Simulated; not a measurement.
The parent structure is Sc in the hcp (Mg type) structure (space group P6_3/mmc, No. 194; a = 3.318 Å, c = 5.186 Å; relaxed with 0.1 eV smearing). Axes: x lies along a and z along c of the hexagonal cell.

Method: plane-wave PAW DFT at the PBE level (unnamed code 420 eV), without spin-orbit coupling, earlier PAW set.

Now apply this change: a pure shear with ε_yz = ε_zy = 0.0397, atoms relaxed at fixed cell.

### Question
Predict the stress tensor and what it implies for the stiffness.

### Answer
Stress of the strained cell less that of the base (GPa, compression positive):
```
    0.1     0.0     0.0
    0.0    -0.2    -2.4
    0.0    -2.4     0.4
```

Then −Δσ/γ with γ = 2ε = 0.0794 gives secant stiffness values (nonlinear terms included at this strain): C44 ≈ 30 GPa.

As a check, the harmonic strain energy −½ V₀ Δσ:ε is 14 meV/atom; the computed energy rise is 15 meV/atom.

Stability against distortions was not tested. The final runs are not spin-polarised.
